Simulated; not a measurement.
For GaAs (Pa-3, No. 205, 16 atoms in the cell; start mp-15619; a measured phase of this formula has another space group), PBE (plane waves, PAW) gives:

| Item | Value |
|---|---|
| equilibrium lattice constant a | 7.047 Å |
| cohesive energy | 3.00 eV/atom |

Task: What does r²SCAN (plane waves, PAW) give for the same quantities?

Result: 
- lattice constant a: 6.961 Å (falls by 1.2 %)
- cohesive energy: 3.14 eV/atom (rises by 0.14 eV/atom)

Changes are worked out from the printed values.

Unless a cell is named, each level is at its own relaxed cell (PBE 21.88, r²SCAN 21.08 Å³/atom).

Caveats: the relaxation could not lower the start's symmetry, so the cell can be a saddle point above a distorted one (PBE, r²SCAN). The program's density-functional and Hartree–Fock values are scalar-relativistic unless marked +SOC, with PAW data made under PBE.

A start named mp-… is a Materials Project structure, which need not be a measured phase.
